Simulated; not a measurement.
Consider TiO₂ (space group C2/m, No. 12; a cell from a computed database, its experimental status unchecked).

```yaml
crystal:
  lattice:
    - [6.13453, -1.87774, 0.00000]
    - [6.13453, 1.87774, 0.00000]
    - [-1.93529, 0.00000, 6.33596]
  atoms:
    - { symbol: Ti, position: [0.80609, 0.80609, 0.71893] }
    - { symbol: Ti, position: [0.19391, 0.19391, 0.28107] }
    - { symbol: Ti, position: [0.10061, 0.10061, 0.71018] }
    - { symbol: Ti, position: [0.89939, 0.89939, 0.28982] }
    - { symbol: O, position: [0.05806, 0.05806, 0.36968] }
    - { symbol: O, position: [0.94194, 0.94194, 0.63032] }
    - { symbol: O, position: [0.63867, 0.63867, 0.70674] }
    - { symbol: O, position: [0.36133, 0.36133, 0.29326] }
    - { symbol: O, position: [0.13259, 0.13259, 0.00337] }
    - { symbol: O, position: [0.86741, 0.86741, 0.99663] }
    - { symbol: O, position: [0.73560, 0.73560, 0.34524] }
    - { symbol: O, position: [0.26440, 0.26440, 0.65476] }
```

Cartesian axes are those of the cell as printed.

(Cell as relaxed with PBE.)

Levels (PAW): PBE (420 eV, without spin-orbit coupling); PBEsol (420 eV, no SOC).

Each level relaxes its own structure.

```tsv
base	PBE	PBEsol
volume per atom	12.16 Å³	11.81 Å³
band gap	2.76 eV	2.81 eV
```

Now apply this change: the cell is stretched by 5.61 % along z with no lateral relaxation, atoms relaxed at fixed cell.

```csv
quantity,PBE,PBEsol
"pressure (mean of the normal stresses, compression positive)",-6.58 GPa,-7.84 GPa
largest internal atomic displacement,0.139 Å,0.129 Å
shortest interatomic distance,1.788 Å,1.779 Å
energy relative to the base (free energy F),+22 meV/atom,+28 meV/atom
```

PBE's pressure lies 1.26 GPa above PBEsol's; PBE's largest internal atomic displacement lies 0.010 Å above PBEsol's; PBE's shortest interatomic distance lies 0.009 Å above PBEsol's (0.5 %); PBE's energy relative to the base lies 5.3 meV/atom below PBEsol's. Neither level is exact; PBEsol is the comparison here, not a measurement.

The cells carry an imposed strain or load. Whether these cells are dynamically stable was not tested. All final runs are without spin polarisation. This is not the structure that TiO2 has at room temperature and ambient pressure.
